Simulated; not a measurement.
## Cd: pressure series

The parent structure is Cd in the hcp (Mg type) structure (space group P6_3/mmc, No. 194).

```xyz
2
Lattice="3.0161 0.0000 0.0000 -1.5080 2.6120 0.0000 0.0000 0.0000 5.8191" Properties=species:S:1:pos:R:3 pbc="T T T"
Cd     0.0000     1.7413     4.3643
Cd     1.5080     0.8707     1.4548
```

Cell and atoms are relaxed at each pressure.

All numbers come from PBE (PAW, spin-orbit coupling left out).

```csv
case,density,shortest interatomic distance
base,8.14 g/cm³,3.016 Å
pressure −2 GPa,7.64 g/cm³,3.046 Å
pressure −1 GPa,7.92 g/cm³,3.029 Å
pressure 0.9 GPa,8.33 g/cm³,3.010 Å
pressure 2.1 GPa,8.57 g/cm³,3.015 Å
pressure 4.5 GPa,8.92 g/cm³,2.986 Å
pressure 9 GPa,9.45 g/cm³,2.942 Å
pressure 15 GPa,10.05 g/cm³,2.925 Å
pressure 22.5 GPa,10.64 g/cm³,2.895 Å
pressure 30 GPa,11.11 g/cm³,2.859 Å
```

Load acts through the strain it causes; cell and atoms are relaxed under it. Whether these cells are dynamically stable was not tested. No other phases were tried under pressure.
